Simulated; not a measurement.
A structure of AlN-ML on WSSe (WSSe trigonal-prismatic (1H); facing N atop Se, held by symmetry; AlN-ML a predicted or substrate-bound sheet, here free; layers strained to one cell) off equilibrium:

```
CELL_PARAMETERS angstrom
      3.22148     0.00000     0.00000
     -1.61074     2.78989     0.00000
      0.00000     0.00000    24.60000
ATOMIC_POSITIONS crystal
  S  0.66667 0.33333 0.36585
  W  0.33333 0.66666 0.42805
  Se 0.66667 0.33333 0.49797
  Al 0.00000 0.00000 0.63415
  N  0.66667 0.33333 0.63415
```

Method: PBE+D3(BJ) (plane waves to 420 eV, PAW). Spin–orbit coupling is left out. Its k-point mesh 12×12×1, Fermi–Dirac width 0.01 eV. A dipole correction is on.

**Question.** What forces act on the atoms (eV/Å, in the order given)?

**Answer.** 
| atom | Fx | Fy | Fz |
|---|---|---|---|
| S1 | 0.000 | 0.000 | -0.222 |
| W2 | 0.000 | 0.000 | 0.164 |
| Se3 | 0.000 | 0.000 | -0.080 |
| Al4 | 0.000 | 0.000 | -0.001 |
| N5 | 0.000 | 0.000 | 0.139 |
